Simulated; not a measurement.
System: Rb vacancy in RbCl (Fm-3m) (charge state -1). Method: PBE, PAW (plane waves to 420 eV).

64-site cell at the relaxed PBE lattice, the Γ point alone, smearing 0.01 eV, spin-restricted, no finite-size correction. Energies are static. The charge state is imposed; whether it is stable for some Fermi level was not computed. Forms of the defect that were not tried may lie lower.

Barriers: single points on a 2×2×2 k-point mesh shifted by half a step at the bands' geometries.

The step: a nearby Rb atom hops onto the vacant site. Atoms about the jump, Cartesian Å from the middle of the jump, before and after:

```csv
atom,x0,y0,z0,x1,y1,z1
Rb1,0.00,1.60,1.59,0.00,-1.60,-1.59
Cl2,0.00,1.83,-1.68,0.00,1.67,-1.84
Cl3,0.00,-1.68,1.84,0.00,-1.85,1.68
```

Task: Give the saddle-point geometry and the barrier.

Result: 
```tsv
atom	x	y	z
Rb1	0.00	0.00	0.00
Cl2	-0.01	2.12	-2.12
Cl3	-0.01	-2.13	2.12
```
It lies 0.64 eV above the start and 0.64 eV above the end. The saddle point's order was not checked, and it lies on a symmetry element of the cell, where a band can be held.
